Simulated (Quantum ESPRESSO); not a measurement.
**Quick settings and what they miss: ZrS2 (P-3m1, 3 atoms in the cell)**

Self-consistent single point.

```
CELL_PARAMETERS angstrom
      3.73346     0.00000     0.00000
     -1.86673     3.23327     0.00000
      0.00000     0.00000     6.10995
ATOMIC_POSITIONS crystal
  Zr 0.00000 0.00000 0.00000
  S  0.66667 0.33333 0.76209
  S  0.33333 0.66667 0.23791
```

Level of theory: PBE, SSSP 1.1.2 efficiency (PBE) pseudopotentials (plane waves; Quantum ESPRESSO).

Base settings: ecutwfc = 40 Ry; ecutrho = 320 Ry; occupations = fixed; potentials = {Zr: Zr_pbe_v1.uspp.F.UPF, S: s_pbe_v1.4.uspp.F.UPF}; K_POINTS = automatic 10 10 6 0 0 0; nbnd = 20; conv_thr = 1e-10 Ry.

Tight run (finer mesh or higher cutoff; not a proven limit): ecutwfc: 40 Ry → 56 Ry; ecutrho: 320 Ry → 448 Ry; conv_thr: 1e-10 Ry → 7.3e-11 Ry; K_POINTS: automatic 10 10 6 0 0 0 → automatic 14 14 9 0 0 0. It gave top of the valence band (on the code's own zero) 6.08 eV; gap on the k-point mesh 1.06 eV; pressure -2.44 GPa; largest force (vector length) 0.332 eV/Å.

Quick runs, as changes from the base:
- A: the base itself
- B: ecutwfc: 40 Ry → 20 Ry; ecutrho: 320 Ry → 160 Ry; occupations: fixed → smearing; nbnd: 20 → default; K_POINTS: automatic 10 10 6 0 0 0 → automatic 8 8 8 0 0 0; smearing: default → fermi-dirac; degauss: default → 0.0147 Ry
- C: ecutwfc: 40 Ry → 28 Ry; ecutrho: 320 Ry → 224 Ry; conv_thr: 1e-10 Ry → 7.3e-06 Ry; pseudopotentials: {Zr: Zr_pbe_v1.uspp.F.UPF, S: s_pbe_v1.4.uspp.F.UPF} → {Zr: zr_lda_v1.uspp.F.UPF, S: s_lda_v1.4.uspp.F.UPF}; K_POINTS: automatic 10 10 6 0 0 0 → automatic 8 8 8 0 0 0 [LDA (PZ)]
- D: ecutwfc: 40 Ry → 28 Ry; ecutrho: 320 Ry → 224 Ry; occupations: fixed → smearing; nbnd: 20 → default; K_POINTS: automatic 10 10 6 0 0 0 → automatic 4 4 4 0 0 0; smearing: default → fermi-dirac; degauss: default → 0.0099958 Ry
- E: K_POINTS: automatic 10 10 6 0 0 0 → automatic 4 4 4 0 0 0
- F: ecutwfc: 40 Ry → 32 Ry; ecutrho: 320 Ry → 256 Ry; occupations: fixed → smearing; nbnd: 20 → default; K_POINTS: automatic 10 10 6 0 0 0 → automatic 2 2 2 1 1 1; smearing: default → methfessel-paxton; degauss: default → 0.019992 Ry

Energies are extrapolated to zero smearing width, which holds to low order in the width alone (under cold and Methfessel-Paxton smearing the free energy itself is taken).

Dashes: gap of B, no gap found; energy of C, another energy zero; pressure of C, not trusted under this conv_thr with d or f elements.

Gaps are read on each run's own mesh, which may miss the band edges.

† marks runs with another functional, U, potentials or spin treatment: their distance from the tight run is not a convergence error alone.

The count of work is k-points × plane waves × bands × iterations; it is no time. 

The starting cell comes from a database of computed structures (which also holds hypothetical and non-ambient phases and stackings), without a prior relaxation at this level. Its lattice was rescaled by a random factor within 2.5 % of one.

| run | energy less tight (meV/atom) | pressure less tight (GPa) | largest miss in a force vector (eV/Å) | gap on the mesh less tight (eV) | count of work / tight |
|---|---|---|---|---|---|
| A | 0.5 | 0.00 | 0.000 | -0.006 | 0.24 |
| B | 66.2 | -2.12 | 0.019 | – | 0.073 |
| C† | – | – | 0.321 | -0.125 | 0.088 |
| D | 24.3 | 0.15 | 0.014 | 0.009 | 0.026 |
| E | 20.8 | 0.27 | 0.019 | 0.005 | 0.051 |
| F | -61.8 | -0.40 | 0.083 | 0.677 | 0.0078 |

Among the runs at the tight run's level, the energy misses run from 0.5 to 66.2 meV/atom.

Left out of this page: 1 run of the series outside the window shown, repeating another row's setting, or not comparable.
